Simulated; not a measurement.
```xyz
11
Lattice="2.7488 0.0000 0.0000 -1.3744 2.3806 0.0000 0.0000 0.0000 24.5201" Properties=species:S:1:pos:R:3 pbc="T T T"
Ir     0.0000     0.0000    -0.0021
Ir     0.0000     1.5870     2.2265
Ir     0.0000     0.0000     4.4676
Ir     0.0000     1.5870     6.6935
Ir     0.0000     0.0000     8.9182
Ir     0.0000     1.5870    11.1436
Ir     0.0000     0.0000    13.3684
Ir     0.0000     1.5870    15.5943
Ir     0.0000     0.0000    17.8354
Ir     0.0000     1.5870    20.0640
Ir     0.0000     3.1741    22.2910
```

Level of theory: PBE (plane waves to 420 eV, PAW). Spin–orbit coupling is left out. Its k-point mesh 27×27×4, Fermi–Dirac width 0.1 eV.

This stack holds a planar fault. Which, and at what energy?

1 × E fault in 2H of Ir (in a parent form that need not be the stable one), layers chhhhhhhhcc; about -530 mJ/m² each.
